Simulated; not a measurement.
Band offset of MgTe/CdTe (001) on CdTe by the potential line-up, from a (001) superlattice of 6 double layers of MgTe and 6 of CdTe (both in the zinc blende type), in-plane lattice that of CdTe strained by -3 %; the cell holds Mg6Te12Cd6 (MgTe held in this type, which need not be the stable form). Offsets are the edge of CdTe less that of MgTe.

Levels used, each named beside its values: PBE (plane waves to 420 eV, PAW); HSE06 (plane waves to 420 eV, PAW). Geometries and values that name no level are of the first. No spin–orbit coupling; with elements this heavy it can move edges by tenths of an eV. Its k-point mesh 5×5×1, Fermi–Dirac width 0.01 eV. HSE06 ran on meshes of its own (5×5×3); its edges and gaps are taken over the mesh and over extra points off it, mostly where PBE has its edges.

```json
[
 {"quantity (eV)": "valence edge over the bulk's mean potential (HSE06)", "MgTe": "-0.881", "CdTe": "-0.428"},
 {"quantity (eV)": "conduction edge over the same (HSE06)", "MgTe": "2.304", "CdTe": "0.972"}
]
```

In the superlattice the mean electrostatic potential energy in CdTe lies +0.241 eV against that in MgTe (PBE).

Task: Work out the offsets and the type of alignment.

Result: Valence: -0.428 − (-0.881) + (+0.241) ≈ +0.7 eV. Conduction: 0.972 − (2.304) + (+0.241) = -1.09 eV. The junction is type I (straddling).
